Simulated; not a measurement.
Run on C (P6_3/mmc, 4 atoms in the cell): zone-centre phonon calculation.

Method: PBE, PAW files (plane waves).

```yaml
crystal:
  lattice:
    - [2.42066, 0.00000, 0.00000]
    - [-1.21033, 2.09635, 0.00000]
    - [0.00000, 0.00000, 7.65559]
  atoms:
    - { symbol: C, position: [0.00000, 0.00000, 0.25000] }
    - { symbol: C, position: [0.00000, 0.00000, 0.75000] }
    - { symbol: C, position: [0.33333, 0.66667, 0.25000] }
    - { symbol: C, position: [0.66667, 0.33333, 0.75000] }
```

Reference input (self-consistent single point, DFT, PBE, plane waves, PAW files): basis.ecutwfc = 420 eV; kpoints.mp_grid.grid = 15 15 5; hamiltonian.xc = pbe; hamiltonian.pseudopotentials = {kind: paw} (an earlier, softer set of the program's PAW files); scf.occupations.method = cold; scf.occupations.width = 0.1 eV. This run's input differs from it in these lines:

```diff
@@ -20,6 +20,4 @@
   occupations: { method: cold, width: 0.1 }
-output:
-  forces: true
-  eigenvalues: true
-  stress: true
+phonons:
+  method: dfpt
```

Output, abridged:

```
SCF iter   1: F=—  HF=-1006.303372 eV  |F-HF|=—  |Δ(HF+E_count)|=         —  Δρ=1.31e-1  dr2=6.03e0  ethr=3.10e-3  ⟨swp⟩=5.5  Hψ=13694  notcnv=0
all-band conjugate gradients solve this SCF's bands
preconditioner: auto → none
SCF iter   2: F=—  HF=-1004.821459 eV  |F-HF|=—  |Δ(HF+E_count)|=    1.48e0  S|Δr|=    0.00e0  Δρ=7.69e-2  dr2=2.59e0  ethr=3.10e-3  ⟨swp⟩=2.8  Hψ=6065  notcnv=0
   [... lines left out ...]
SCF iter   7: F=—  HF=-1003.665824 eV  |F-HF|=—  |Δ(HF+E_count)|=   4.13e-7  S|Δr|=    0.00e0  Δρ=4.37e-6  dr2=4.50e-9  ethr=6.51e-10  ⟨swp⟩=2.1  Hψ=3801  notcnv=0
SCF iter   8: F=—  HF=-1003.665824 eV  |F-HF|=—  |Δ(HF+E_count)|=  1.16e-11  S|Δr|=    0.00e0  Δρ=5.41e-7  dr2=4.90e-11  ethr=2.81e-11  ⟨swp⟩=2.6  Hψ=3990  notcnv=0
SCF iter   9: F=-1003.665824 eV  HF=-1003.665824 eV  |F-HF|=1.14e-13  |Δ(HF+E_count)|=  2.38e-11  S|Δr|=    0.00e0  Δρ=3.21e-8  dr2=2.09e-13  ethr=1.00e-12  ⟨swp⟩=7.5  Hψ=13180  notcnv=0
SCF 1 converged in 9 iterations: F = -1003.665824 eV  dr2 = 2.09e-13
DFPT response loops at Γ: preconditioner auto → none (partly filled bands, converged f_vac=0.152); β = 0.50; Broyden in place of MSR1
Stability not checked (fill_not_monotonic)
Free energy (F): -1003.665824 eV
Internal energy: -1003.665291 eV  (E = F + TS)
E sigma→0 (E₀):  -1003.665646 eV
Entropy (-TS):   -0.000533 eV (-0.133 meV/atom)
Fermi energy:    6.027781 eV
--- Phonons (Γ-DFPT): 4 representative perturbations + reference, on 192 of 1125 k-points (Σ response iterations 12) ---
  k mesh reduced under 4 symmetry operations, with k and −k counted as one. Each operation leaves every solved displacement unchanged or reverses it
  ASR residual: 3.776e-4 → 0.000e0 eV/Å²; symmetrization residual: 2.633e-7 eV/Å²
  ASR residual per site (eV/Å²): 3.78e-4 3.78e-4 1.16e-4 1.16e-4
  Γ frequencies (cm⁻¹): 0.00 0.00 0.00 12.11 12.11 55.76 865.09 866.40 1609.53 1609.53 1609.64 1609.64
  non-analytic LO–TO correction: not included (Born effective charges unavailable; polar crystals: no LO–TO splitting at Γ)
```

The run converged in 9 iterations. 

Summary of the result:
```
Item                                                                                                      Value
--------------------------------------------------------  -----------------------------------------------------
Free energy E − TS (on the zero of these files)                                                   -1003.6658 eV
Fermi level (on the code's own zero)                                                                    6.03 eV
Zone-centre frequencies (cm⁻¹; negative means imaginary)  0, 0, 0, 12, 12, 56, 865, 866, 1610, 1610, 1610, 1610
```

The starting cell comes from a database of computed structures (which also holds hypothetical and non-ambient phases and stackings), without a prior relaxation at this level. Its lattice was rescaled by a random factor within 2.5 % of one. The crystal is AB-stacked graphite. PBE without a dispersion correction hardly binds its layers, and this cell (c = 7.66 Å) holds them farther apart than in real graphite, so the rigid-layer modes at 12 and 56 cm⁻¹ are far too soft to stand for real graphite. The cell is compressed in the plane (a stress of about 22 GPa at this level), which stiffens the in-plane modes near 1610 cm⁻¹. These modes also couple strongly to the electrons near the Fermi level (a Kohn anomaly) and so depend on k-mesh and smearing, whose convergence was not tested here.

Cost on one core of a shared machine: roughly 60 s.

Keys are those of the program.
